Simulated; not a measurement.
MgSe under load (space group P6_3mc), PBEsol with spin-orbit coupling, rigid bands. Condition of this run: biaxial stress xx = yy = -2 GPa (compression positive) (the target of the relaxation). Band gap 2.10 eV, N_c = 2.07e18 cm⁻³ and N_v = 1.91e19 cm⁻³ at 300 K, conductivity masses along x (a = (4.35, 0.00, 0.00) Å; b = (-2.18, 3.77, 0.00) Å; c = (0.00, 0.00, 6.54) Å) of 0.195 mₑ (electrons) and 1.73 mₑ (holes). Take k_BT = 0.02585 eV.

Task: Find the intrinsic carrier density and the intrinsic Fermi level.

Result: n_i = √(N_c N_v) exp(−E_g/2k_BT) = 6.29e18 × exp(−40.62) = 1.4e1 cm⁻³. The level lies (k_BT/2) ln(N_v/N_c) = 29 meV from mid-gap (positive towards the conduction band). Each 0.1 eV added to the gap lowers n_i by a factor of 6.9.

Task: What built-in voltage has an abrupt junction with N_A = 1e16 and N_D = 1e17 cm⁻³, all dopants ionised?

Result: V_bi = E_g/e − (k_BT/e) ln(N_c N_v/(N_A N_D)) = 2.10 − 0.02585 × 10.58 = 1.83 V, for the computed gap.

Task: What thermal injection velocity √(2k_BT/πm) limits a ballistic channel along the direction named?

Result: 1.22e7 cm/s for electrons and 4.09e6 cm/s for holes, a ratio of √(m_h/m_e) = 2.98, for dilute carriers.

Rigid bands with the computed gap; masses take one relaxation time for all states.
